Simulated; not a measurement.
Take SnSe in the GeS type structure (space group Pnma, No. 62; a = 11.2301 Å, b = 4.1117 Å, c = 4.2372 Å) as the base.

Calculations: unnamed code, PBEsol-D3(BJ), PAW, cutoff 420 eV, spin-orbit coupling left out.

One change was made to it. Results:

| quantity | base | after |
|---|---|---|
| density | 6.71 g/cm³ | 8.09 g/cm³ |
| band gap | 0.21 eV | zero |
| shortest interatomic distance | 5.160 bohr | 4.991 bohr |

**Question.** Which of these changes matches the shifts?
A. pressure 3 GPa
B. pressure 30 GPa
C. pressure 15 GPa

**Answer.** C, pressure 15 GPa. For comparison, the density in the other runs: pressure 3 GPa gives 7.11 g/cm³; pressure 30 GPa gives 8.94 g/cm³.

A case with no gap was solved on a k-mesh chosen for an insulator, which is coarse for it. Load acts through the strain it causes; cell and atoms are relaxed under it. No phonon test of stability was made. No other phases were tried under pressure. The final runs are not spin-polarised. Along this pressure series the structure jumps between pressure 3 GPa and pressure 7 GPa; cells beyond that are another form of it. The D3 term's C6 switches between coordination references near this geometry, which can add small steps to energies. The zero or small gap of SnSe can change with the level of theory.
